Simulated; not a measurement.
Input:

End structure of the (211) surface of TiAl3 in its 1x1 cell (cut with top plane Ti, bottom plane Al), outermost plane spacing 0.42 Å in the ideal cut:

```yaml
crystal:
  lattice:
    - [5.09608, 0.00000, 0.00000]
    - [0.74181, 7.41661, 0.00000]
    - [0.00000, 0.00000, 27.50000]
  atoms:
    - { symbol: Al, position: [0.84293, 0.63104, 0.29646] }
    - { symbol: Al, position: [0.70203, 0.30361, 0.30992] }
    - { symbol: Al, position: [0.51545, 0.91976, 0.32624] }
    - { symbol: Ti, position: [0.34722, 0.58019, 0.33954] }
    - { symbol: Al, position: [0.18765, 0.23025, 0.35172] }
    - { symbol: Al, position: [0.02761, 0.87505, 0.36381] }
    - { symbol: Al, position: [0.85655, 0.51201, 0.38714] }
    - { symbol: Ti, position: [0.69065, 0.15135, 0.39889] }
    - { symbol: Al, position: [0.52834, 0.79600, 0.41678] }
    - { symbol: Al, position: [0.36518, 0.44112, 0.43074] }
    - { symbol: Al, position: [0.19899, 0.08495, 0.44477] }
    - { symbol: Ti, position: [0.04001, 0.72931, 0.46175] }
    - { symbol: Al, position: [0.87503, 0.37215, 0.47724] }
    - { symbol: Al, position: [0.71025, 0.01740, 0.49148] }
    - { symbol: Al, position: [0.54853, 0.66190, 0.50796] }
    - { symbol: Ti, position: [0.38284, 0.30783, 0.52190] }
    - { symbol: Al, position: [0.21804, 0.94924, 0.53896] }
    - { symbol: Al, position: [0.05955, 0.59637, 0.55438] }
    - { symbol: Al, position: [0.89143, 0.23903, 0.56919] }
    - { symbol: Ti, position: [0.72887, 0.88464, 0.58371] }
    - { symbol: Al, position: [0.56823, 0.53131, 0.59952] }
    - { symbol: Al, position: [0.39913, 0.17340, 0.61227] }
    - { symbol: Al, position: [0.23888, 0.81224, 0.63520] }
    - { symbol: Ti, position: [0.08213, 0.45539, 0.64638] }
    - { symbol: Al, position: [0.90736, 0.10344, 0.66224] }
    - { symbol: Al, position: [0.74385, 0.74870, 0.68065] }
    - { symbol: Al, position: [0.58655, 0.39993, 0.68997] }
    - { symbol: Ti, position: [0.41456, 0.06004, 0.70117] }
```

Model: 28-atom slab, Al21Ti7, 11.4 Å thick at the start, 8x5x1 mesh, Fermi-Dirac 0.1 eV, dipole correction, all atoms relaxed; no symmetry held; no spin, no spin-orbit, no U.

Question: What is the computed surface energy (mean of two unlike faces) (PBE)?

Answer: 1.87 J/m²

Question: What is the computed work function of the top face (PBE)?

Answer: 3.60 eV
